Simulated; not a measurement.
F on the unreconstructed (001) surface of TiAl3 (top plane 2 Al), one in a 1x1 cell, started at the site 'bridge Al-Al (span 2.7 Å)'

Calculation: PBE (plane waves to 420 eV, PAW).

Model: 11-atom slab, 8.4 Å thick at the start under the adsorbate (thin: gaps and levels are the slab's own), 8x8x1 mesh, Fermi-Dirac 0.1 eV, dipole correction, 4 atoms held, the rest relaxed; held to the start's symmetry, so lower structures may exist; no spin, no spin-orbit, no U, no dispersion correction.

The adsorption energy against ½ F2(g) is -4.03 eV, the work function of the top face comes out as 4.60 eV and the change of the work function is 0.34 eV. The shift of the top vacuum level relative to the bottom one, counted from the same slab when clean, is 0.36 eV. The energy released by relaxation comes out as 0.10 eV, the height of the binding atom over the top host atoms is 1.357 Å and the nearest host atoms of the binding atom is Al at 1.92 Å, Al at 1.92 Å, Al at 3.65 Å. The host atoms bonded to the adsorbate at the end is 2 Al, the largest move of a host atom is 0.07 Å and the cost is very roughly 80 core-seconds.

More negative is more strongly bound.
